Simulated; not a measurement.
**Computed paths: S vacancy in monolayer 1H MoS2, neutral cell**

Defect migration in monolayer 1H MoS2: S vacancy, neutral cell. These are PBE, PAW (plane waves to 420 eV) values and carry that method's errors.

Settings: 48 host sites, the relaxed PBE lattice, the Γ point alone, smearing 0.01 eV, spin-restricted, no image-charge correction. Energies are static. The charge state is imposed; whether it is stable for some Fermi level was not computed. Forms of the defect that were not tried may lie lower.

Barriers: single points on a 2×2×1 k-point mesh through Γ at the bands' geometries (they differ from the bands' own by up to 0.06 eV, and are uncertain by about as much).

```
Route                                                   Start site over the lowest site run (eV)  Hop (Å)  Forward barrier (eV)  Backward barrier (eV)                           Neighbours at the start                         Neighbours at the saddle  Saddle order  Forward, on the band's own sampling (eV)
------------------------------------------------------  ----------------------------------------  -------  --------------------  ---------------------  ------------------------------------------------  -----------------------------------------------  ------------  ----------------------------------------
one S atom jumps into the vacancy from a nearby S site                                      0.00     3.02                  2.31                   2.31  2 Mo at 2.40, Mo at 2.44; S at 3.10, S at 3.11 Å  Mo at 2.26, Mo at 2.72, Mo at 2.73; S at 2.59 Å   first order                                      2.37
```

Paths come from CI-NEB runs.   A further band (one S atom jumps into the vacancy from a nearby S site, 3.25 Å) gave 3.17 eV forward on its own sampling, 3.17 eV above the lowest site run, but allowing spin polarisation lowers the energy on this route by 0.29 eV, so the spin-restricted value is not taken as a result.

The whole set of runs took very roughly 4 core-hours.
